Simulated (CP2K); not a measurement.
## CP2K run on SiRu (Pm-3m, 2 atoms in the cell): self-consistent single point

Computed with LDA (Pade form), GPW, DZVP-MOLOPT-SR-GTH basis, GTH-PADE potentials (GTH_POTENTIALS) run with CP2K 2026.2.

Input as run:

```
&GLOBAL
  PROJECT scf
  RUN_TYPE ENERGY_FORCE
  PRINT_LEVEL MEDIUM
&END GLOBAL
&FORCE_EVAL
  METHOD Quickstep
  STRESS_TENSOR ANALYTICAL
  &DFT
    BASIS_SET_FILE_NAME BASIS_MOLOPT
    POTENTIAL_FILE_NAME GTH_POTENTIALS
    &QS
      METHOD GPW
      EPS_DEFAULT 1E-10
    &END QS
    &MGRID
      CUTOFF 500
      REL_CUTOFF 60
      NGRIDS 5
    &END MGRID
    &SCF
      SCF_GUESS ATOMIC
      EPS_SCF 1E-6
      MAX_SCF 100
      ADDED_MOS 5
      &DIAGONALIZATION
        ALGORITHM STANDARD
      &END DIAGONALIZATION
      &MIXING
        METHOD BROYDEN_MIXING
        ALPHA 0.2
        NBUFFER 10
      &END MIXING
      &SMEAR ON
        METHOD FERMI_DIRAC
        ELECTRONIC_TEMPERATURE [K] 1160.45
      &END SMEAR
    &END SCF
    &KPOINTS
      SCHEME MONKHORST-PACK 8 8 8
      GAMMA_CENTERED T
    &END KPOINTS
    &XC
      &XC_FUNCTIONAL PADE
      &END XC_FUNCTIONAL
    &END XC
    &PRINT
      &MO
        EIGENVALUES T
        OCCUPATION_NUMBERS T
        NDIGITS 8
        FILENAME mo
        &EACH
          QS_SCF 0
        &END EACH
        ADD_LAST NUMERIC
      &END MO
      &MULLIKEN ON
      &END MULLIKEN
    &END PRINT
  &END DFT
  &SUBSYS
    &CELL
      A 2.91612000 0.00000000 0.00000000
      B 0.00000000 2.91612000 0.00000000
      C 0.00000000 0.00000000 2.91612000
      PERIODIC XYZ
    &END CELL
    &COORD
      SCALED
      Si       0.50000000     0.50000000     0.50000000
      Ru       0.00000000     0.00000000     0.00000000
    &END COORD
    &KIND Si
      BASIS_SET DZVP-MOLOPT-SR-GTH-q4
      POTENTIAL GTH-PADE-q4
    &END KIND
    &KIND Ru
      BASIS_SET DZVP-MOLOPT-SR-GTH-q16
      POTENTIAL GTH-PADE-q16
    &END KIND
  &END SUBSYS
  &PRINT
    &FORCES ON
    &END FORCES
    &STRESS_TENSOR ON
    &END STRESS_TENSOR
  &END PRINT
&END FORCE_EVAL
```

Output (repeated stretches shortened):

```
 GLOBAL| Method name                                                        CP2K
 GLOBAL| Project name                                                        scf
 GLOBAL| Run type                                                   ENERGY_FORCE

 CELL| Volume [angstrom^3]:                                            24.797973
 CELL| Vector a [angstrom]:       2.916     0.000     0.000   |a| =     2.916120
 CELL| Vector b [angstrom]:       0.000     2.916     0.000   |b| =     2.916120
 CELL| Vector c [angstrom]:       0.000     0.000     2.916   |c| =     2.916120
 CELL| Angle (b,c), alpha [degree]:                                    90.000000
 CELL| Angle (a,c), beta  [degree]:                                    90.000000
 CELL| Angle (a,b), gamma [degree]:                                    90.000000
 CELL| Numerically orthorhombic:                                             YES
 CELL| Periodicity                                                           XYZ

 DFT| Spin restricted Kohn-Sham (RKS) calculation                            RKS
 DFT| Multiplicity                                                             1
 DFT| Number of spin states                                                    1
 DFT| Charge                                                                   0
 DFT| XC density smoothing                                                  NONE
 DFT| XC derivatives                                                          PW

 QS| Method:                                                                 GPW
 QS| Density plane wave grid type                        NON-SPHERICAL FULLSPACE
 QS| Number of grid levels:                                                    5
 QS| Density cutoff [a.u.]:                                                250.0
 QS| Multi grid cutoff [a.u.]: 1) grid level                               250.0
   [... lines left out ...]
 BRILLOUIN| Wavefunction type                                            COMPLEX
 BRILLOUIN| List of Kpoints [2 Pi/Bohr]                                      260
 BRILLOUIN| Number           Weight            X              Y              Z
 BRILLOUIN|     1           0.00391       -0.37500       -0.37500       -0.37500
 BRILLOUIN|     2           0.00391       -0.37500       -0.37500       -0.25000
 BRILLOUIN|     3           0.00391       -0.37500       -0.37500       -0.12500
   [... 257 lines left out ...]
 *******************************************************************************

 Extrapolation method: initial_guess

 Re-scaling the density matrix to get the right number of electrons
                  # Electrons              Trace(P)               Scaling factor
                           20                20.000                        1.000

 Number of electrons:                                                         20
 Number of occupied orbitals:                                                 10
 Number of molecular orbitals:                                                15

 Number of orbital functions:                                                 39
 Number of independent orbital functions:                                     39
 SCF WAVEFUNCTION OPTIMIZATION

  Step     Update method      Time    Convergence         Total energy    Change
     1 NoMix/Diag. 0.20E+00      -     1.07045632       -99.3722191426 -9.94E+01
     2 Broy./Diag. 0.20E+00      -     0.08681697      -100.3886166833 -1.02E+00
     3 Broy./Diag. 0.20E+00      -     0.03309953       -99.2905670044  1.10E+00
     4 Broy./Diag. 0.20E+00      -     0.04631174       -98.7620684753  5.28E-01
     5 Broy./Diag. 0.20E+00      -     0.00883266       -98.6891564770  7.29E-02
     6 Broy./Diag. 0.20E+00      -     0.00528788       -98.7389185007 -4.98E-02
     7 Broy./Diag. 0.20E+00      -     0.00085695       -98.7433798640 -4.46E-03
     8 Broy./Diag. 0.20E+00      -     0.00009633       -98.7422014035  1.18E-03
     9 Broy./Diag. 0.20E+00      -     0.00005566       -98.7417149720  4.86E-04
    10 Broy./Diag. 0.20E+00      -     0.00000069       -98.7417038745  1.11E-05
  *** SCF run converged in    10 steps ***

  Electronic density on regular grids:        -19.9999999995        0.0000000005
  Core density on regular grids:               19.9999999986       -0.0000000014
  Total charge density on r-space grids:       -0.0000000009
  Total charge density g-space grids:          -0.0000000009

  Overlap energy of the core charge distribution:               0.00000000000093
  Self energy of the core charge distribution:               -178.20279869351964
  Core Hamiltonian energy:                                     42.12814993617256
  Hartree energy:                                              48.71817257237880
  Exchange-correlation energy:                                -11.38488822873491
  Electronic entropic energy:                                  -0.00033946118668
  Fermi energy:                                                 0.58825181680358

  Total energy:                                               -98.74170387449361
  Total energy (extrapolated to T->0):                        -98.74153414390027

                     Mulliken Population Analysis

 #  Atom  Element  Kind  Atomic population                           Net charge
       1     Si       1          4.484144                             -0.484144
       2     Ru       2         15.515856                              0.484144
 # Total charge                             20.000000                 -0.000000

 ENERGY| Total FORCE_EVAL ( QS ) energy [hartree]            -98.741698245248259

 FORCES| Atomic forces [hartree/bohr]
 FORCES|   Atom     x               y               z               |f|
 FORCES|      1 -2.07179860E-11 -2.07138340E-11 -2.07234068E-11   3.58853376E-11
 FORCES|      2 -1.20491051E-10 -1.20503232E-10 -1.20520853E-10   2.08720862E-10
 FORCES| Sum    -1.41209037E-10 -1.41217066E-10 -1.41244260E-10
 FORCES| Total atomic force                                       2.44606200E-10

 STRESS| Analytical stress tensor [bar]
 STRESS|                        x                   y                   z
 STRESS|      x       -1.37472398041E+05   4.35063455417E-06   4.35080473663E-06
 STRESS|      y        4.35063455417E-06  -1.37472353162E+05   4.32697497977E-06
 STRESS|      z        4.35080473663E-06   4.32697497977E-06  -1.37474309399E+05
 STRESS| 1/3 Trace                                            -1.37473020201E+05
```

The run converged in 10 iterations.

The starting cell comes from a database of computed structures (which also holds hypothetical and non-ambient phases and stackings), without a prior relaxation at this level. Spin polarisation is off. Values carry the incompleteness of an atom-centred basis. With a pressure of about -14 GPa the cell is away from its equilibrium volume at this level.

Cost on one core of a shared machine: roughly 40 s.
